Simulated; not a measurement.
Worked example: relaxation of the atoms of WSi₂ (C11b type, I4/mmm; the start with one silicon atom moved has only I4mm; 3 atoms in the cell).

Method: PBE (plane waves, PAW).

The change in words: one atom moved by 0.15 angstrom; relax: default → atoms; relax.f_tol: default → 0.01 eV/Å. Reference geometry:
```
CELL_PARAMETERS angstrom
     -1.60018     1.60018     3.90326
      1.60018    -1.60018     3.90326
      1.60018     1.60018    -3.90326
ATOMIC_POSITIONS crystal
  Si 0.66500 0.66500 0.00000
  Si 0.33500 0.33500 0.00000
  W  0.00000 0.00000 0.00000
```

Reference input (self-consistent single point, DFT, PBE, plane waves, default PAW files): basis.ecutwfc = 420 eV; kpoints.mp_grid.grid = 14 14 14; hamiltonian.xc = pbe; hamiltonian.pseudopotentials = {kind: paw} (the program's default PAW files); scf.occupations.method = gaussian; scf.occupations.width = 0.1 eV. This run's input differs from it in these lines:

```diff
@@ -6,3 +6,3 @@
   atoms:
-    - { symbol: Si, position_ang: [0.000000, -0.000000, 5.191329] }
+    - { symbol: Si, position_ang: [-0.000000, 0.000000, 5.341331] }
     - { symbol: Si, position_ang: [0.000000, -0.000000, 2.615181] }
@@ -18,2 +18,4 @@
   occupations: { method: gaussian, width: 0.1 }
+relax:
+  f_tol: 0.01
 output:
```

Log, with long lists cut:

```
   [... SCF lines of the steps left out ...]
relax step   1: F+E_penalty+E_count = -11657.30004365 eV  Δ(F+E_penalty+E_count) = +0.000e0 eV  max|allowed force component| = 2.036e0 eV/Å  Δτ_max = 0.0000 Å  (6 SCF iters, dr2 threshold 2.50e-6 eV, accepted)
relax step   2: F+E_penalty+E_count = -11657.43770966 eV  Δ(F+E_penalty+E_count) = -1.377e-1 eV  max|allowed force component| = 3.752e-1 eV/Å  Δτ_max = 0.0761 Å  (5 SCF iters, dr2 threshold 1.00e-4 eV, accepted)
relax step   3: F+E_penalty+E_count = -11657.44263088 eV  Δ(F+E_penalty+E_count) = -4.921e-3 eV  max|allowed force component| = 2.177e-2 eV/Å  Δτ_max = 0.0184 Å  (4 SCF iters, dr2 threshold 8.80e-6 eV, accepted)
relax step   4: F+E_penalty+E_count = -11657.44265122 eV  Δ(F+E_penalty+E_count) = -2.034e-5 eV  max|allowed force component| = 3.377e-3 eV/Å  Δτ_max = 0.0012 Å  (3 SCF iters, accepted)
the relaxation is at rest under the 8 symmetry operations that the run kept from its start: a minimum is not shown …
Stability not checked: this state was not tested for a lower state beside it, because too few of the mixer's solves of this state at the end of the SCF gave a …
Free energy (F): -11657.442651 eV
Internal energy: -11657.441381 eV  (E = F + TS)
E sigma→0 (E₀):  -11657.442016 eV
Entropy (-TS):   -0.001270 eV (-0.423 meV/atom)
Fermi energy:    16.969832 eV
--- Forces (eV/Å), atoms counted from 1 ---
  atom   1  Si     0.00000000    -0.00000000    -0.00310262
   [... lines left out ...]
  F+E_penalty+E_count = -11657.44265122 eV   max|allowed force component| = 3.377e-3 eV/Å
  atoms:
    - { symbol: Si, position: [0.6722412421663577, 0.6722412421663577, 1.1584332883214845e-33] }
    - { symbol: Si, position: [0.3405667823302713, 0.3405667823302713, -1.45932505152187e-33] }
    - { symbol: W, position: [0.006406964019366189, 0.006406964019366189, 3.008917632003856e-34] }
```

The run converged.  The full log also holds: “iter 5 did not close the SCF: its close was put off for the readings that it lacked (scf_convergence_deferred on its scf_iter line)”.

Summary of the result:
| Quantity | Value |
|---|---|
| Free energy E − TS (on the zero of these files) | -11657.4427 eV |
| Fermi level (on the code's own zero) | 16.97 eV |
| Pressure | 5.91 GPa |
| Largest force (vector length) | 0.003 eV/Å |
| Relaxation steps | 4 |

The starting cell has typed, rounded lattice constants, without a prior relaxation at this level. Its lattice was rescaled by up to half a per cent. For this run, on top of that: one atom moved by 0.15 angstrom. Spin polarisation is off. The relaxation keeps the symmetry of its start, so its end need not be a minimum. The program's pressure includes its estimate of the finite-basis (Pulay) stress.

Cost on one core of a shared machine: roughly 2 min.

Keys are those of the program.
